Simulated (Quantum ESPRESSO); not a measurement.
**Input and output of a self-consistent single point for a single layer of P in vacuum (Pm, 10 atoms in the cell) (Quantum ESPRESSO)**

Level of theory: LDA (PW92), PseudoDojo standard norm-conserving (LDA) pseudopotentials (plane waves; Quantum ESPRESSO).

Input:

```fortran
&control
  calculation = 'scf',
  prefix = 'p',
  outdir = './tmp',
  pseudo_dir = './',
  tprnfor = .true.,
  tstress = .true.,
/
&system
  ibrav = 0,
  nat = 10,
  ntyp = 1,
  ecutwfc = 50,
  occupations = 'smearing',
  smearing = 'fermi-dirac',
  degauss = 0.0036749,
/
&electrons
  conv_thr = 1.0d-9,
/
ATOMIC_SPECIES
P     30.9738  P.upf
CELL_PARAMETERS angstrom
   5.6351200000     0.0000000000     0.0000000000
   0.0000000000    19.6324400000     0.0000000000
  -1.6003990000     0.0000000000     6.1198500000
ATOMIC_POSITIONS crystal
P     0.1458000000    0.4126100000    0.6895900000
P     0.1458000000    0.5873900000    0.6895900000
P     0.1723000000    0.4429700000    0.3614000000
P     0.1723000000    0.5570300000    0.3614000000
P     0.2271300000    0.5000000000    0.9127900000
P     0.5428700000    0.5868900000    0.3304600000
P     0.5428700000    0.4131100000    0.3304600000
P     0.7565400000    0.5580000000    0.6585800000
P     0.7565400000    0.4420000000    0.6585800000
P     0.6084900000    0.5000000000    0.1251300000
K_POINTS automatic
3 1 3  1 1 1
```

Output, abridged:

```
     Message from routine setup:
     using ibrav=0 with symmetry is DISCOURAGED, use correct ibrav instead
     G-vector sticks info
     --------------------
     sticks:   dense  smooth     PW     G-vecs:    dense   smooth      PW
     Sum        6273    6273   1781               218093   218093   33055

     bravais-lattice index     =            0
     lattice parameter (alat)  =      10.6488  a.u.
     unit-cell volume          =    4568.9334 (a.u.)^3
     number of atoms/cell      =           10
     number of atomic types    =            1
     number of electrons       =        50.00
     number of Kohn-Sham states=           30
     kinetic-energy cutoff     =      50.0000  Ry
     charge density cutoff     =     200.0000  Ry
     scf convergence threshold =      1.0E-09
     mixing beta               =       0.7000
     number of iterations used =            8  plain     mixing
     Exchange-correlation= SLA  PW   NOGX NOGC
                           (   1   4   0   0   0   0   0)

     crystal axes: (cart. coord. in units of alat)
               a(1) = (   1.000000   0.000000   0.000000 )
               a(2) = (   0.000000   3.483944   0.000000 )
               a(3) = (  -0.284004   0.000000   1.086019 )

     reciprocal axes: (cart. coord. in units 2 pi/alat)
               b(1) = (  1.000000 -0.000000  0.261510 )
               b(2) = (  0.000000  0.287031 -0.000000 )
               b(3) = (  0.000000  0.000000  0.920794 )

     ./P.upf
     Pseudo is Norm-conserving + core correction, Zval =  5.0
     Using radial grid of 1298 points,  6 beta functions with:

     atomic species   valence    mass     pseudopotential
     P                 5.00    30.97380     P ( 1.00)

      2 Sym. Ops. (no inversion) found

   Cartesian axes

     site n.     atom                  positions (alat units)
         1        P      tau(   1) = (  -0.0500466   1.4375099   0.7489082  )
         2        P      tau(   2) = (  -0.0500466   2.0464336   0.7489082  )
         3        P      tau(   3) = (   0.0696608   1.5432825   0.3924874  )
         4        P      tau(   4) = (   0.0696608   1.9406611   0.3924874  )
         5        P      tau(   5) = (  -0.0321064   1.7419718   0.9913077  )
         6        P      tau(   6) = (   0.4490179   2.0446916   0.3588860  )
         7        P      tau(   7) = (   0.4490179   1.4392519   0.3588860  )
         8        P      tau(   8) = (   0.5695004   1.9440405   0.7152307  )
         9        P      tau(   9) = (   0.5695004   1.5399031   0.7152307  )
        10        P      tau(  10) = (   0.5729525   1.7419718   0.1358936  )

     number of k points=     5  Fermi-Dirac smearing, width (Ry)=  0.0037
                       cart. coord. in units 2pi/alat
        k(    1) = (   0.1666667  -0.1435155   0.1970506), wk =   0.4444444
        k(    2) = (   0.1666667  -0.1435155  -0.4168120), wk =   0.4444444
        k(    3) = (   0.1666667  -0.1435155  -0.1098807), wk =   0.4444444
        k(    4) = (  -0.5000000  -0.1435155   0.0227109), wk =   0.4444444
        k(    5) = (  -0.5000000  -0.1435155  -0.5911517), wk =   0.2222222

     Dense  grid:   218093 G-vectors     FFT dimensions: (  48, 180,  54)

     Initial potential from superposition of free atoms

     starting charge      49.9987, renormalised to      50.0000

     negative rho (up, down):  4.687E-04 0.000E+00

     Self-consistent Calculation

     iteration #  1     ecut=    50.00 Ry     beta= 0.70
     Davidson diagonalization with overlap
     ethr =  1.00E-02,  avg # of iterations =  3.0

     Threshold (ethr) on eigenvalues was too large:
     Diagonalizing with lowered threshold

     Davidson diagonalization with overlap
     ethr =  3.18E-04,  avg # of iterations =  6.4

     negative rho (up, down):  1.067E-04 0.000E+00

     total energy              =    -138.98281373 Ry
     estimated scf accuracy    <       0.17919596 Ry

     iteration #  2     ecut=    50.00 Ry     beta= 0.70
     Davidson diagonalization with overlap
     ethr =  3.58E-04,  avg # of iterations =  2.0

     negative rho (up, down):  3.526E-05 0.000E+00

     total energy              =    -138.99510331 Ry
     estimated scf accuracy    <       0.03320959 Ry

     iteration #  3     ecut=    50.00 Ry     beta= 0.70
     Davidson diagonalization with overlap
     ethr =  6.64E-05,  avg # of iterations =  4.6

     negative rho (up, down):  6.472E-06 0.000E+00

     total energy              =    -139.00313820 Ry
     estimated scf accuracy    <       0.01642592 Ry

   [... 7 blocks of this kind left out ...]

     iteration # 11     ecut=    50.00 Ry     beta= 0.70
     Davidson diagonalization with overlap
     ethr =  2.50E-12,  avg # of iterations =  6.0

     total energy              =    -139.00657338 Ry
     estimated scf accuracy    <          5.5E-09 Ry

     iteration # 12     ecut=    50.00 Ry     beta= 0.70
     Davidson diagonalization with overlap
     ethr =  2.50E-12,  avg # of iterations =  2.0

     End of self-consistent calculation

          k = 0.1667-0.1435 0.1971 ( 27266 PWs)   bands (ev):

   -16.7475 -15.3071 -14.7315 -13.7955 -12.9332 -12.5886 -10.8729 -10.5807
    -9.7231  -8.6279  -7.8749  -7.4717  -6.7046  -6.3254  -6.0909  -5.7856
    -5.2421  -4.5160  -4.3739  -4.1371  -3.4862  -3.1980  -2.9348  -2.8921
    -2.3130  -0.3104   0.3086   0.3676   0.5568   0.7565

          k = 0.1667-0.1435-0.4168 ( 27226 PWs)   bands (ev):

   -16.5116 -15.7274 -14.6833 -13.7992 -13.0004 -12.3447 -10.9706 -10.9242
    -9.2724  -8.5582  -7.8082  -7.0178  -6.9504  -6.2054  -5.8949  -5.6179
    -5.3134  -4.6641  -4.4343  -4.0173  -3.9901  -3.2356  -2.9762  -2.8937
    -2.7357  -0.5685  -0.2587   0.4107   0.4252   0.7281

   [... 3 blocks of this kind left out ...]

     the Fermi energy is    -1.3769 ev

!    total energy              =    -139.00657338 Ry
     estimated scf accuracy    <          5.4E-10 Ry
     smearing contrib. (-TS)   =      -0.00000005 Ry
     internal energy E=F+TS    =    -139.00657333 Ry

     The total energy is F=E-TS. E is the sum of the following terms:
     one-electron contribution =    -880.74437507 Ry
     hartree contribution      =     447.93299056 Ry
     xc contribution           =     -40.76575480 Ry
     ewald contribution        =     334.57056599 Ry

     convergence has been achieved in  12 iterations

     Forces acting on atoms (cartesian axes, Ry/au):

     atom    1 type  1   force =     0.00307376    0.00180029   -0.00097762
     atom    2 type  1   force =     0.00307376   -0.00180029   -0.00097762
     atom    3 type  1   force =    -0.00299727    0.00382413   -0.00290949
     atom    4 type  1   force =    -0.00299727   -0.00382413   -0.00290949
     atom    5 type  1   force =    -0.00853444    0.00000000    0.00392732
     atom    6 type  1   force =     0.00084404   -0.00299409   -0.00161797
     atom    7 type  1   force =     0.00084404    0.00299409   -0.00161797
     atom    8 type  1   force =    -0.00123997   -0.00516156    0.00300607
     atom    9 type  1   force =    -0.00123997    0.00516156    0.00300607
     atom   10 type  1   force =     0.00917332    0.00000000    0.00107067

     Total force =     0.019079     Total SCF correction =     0.000058

          total   stress  (Ry/bohr**3)                   (kbar)     P=       -5.41
  -0.00005863   0.00000000  -0.00000062           -8.62        0.00       -0.09
   0.00000000  -0.00001522   0.00000000            0.00       -2.24        0.00
  -0.00000062   0.00000000  -0.00003653           -0.09        0.00       -5.37

   JOB DONE.
```

The run converged in 12 iterations. The vacuum lies along the second cell vector, and the printed stress and pressure are averaged over the whole cell, vacuum included, so they aren't those of a bulk phase.

The starting cell comes from a database of computed structures (which also holds hypothetical and non-ambient phases and stackings), without a prior relaxation at this level.

Cost on one core of a shared machine: roughly 6 min.
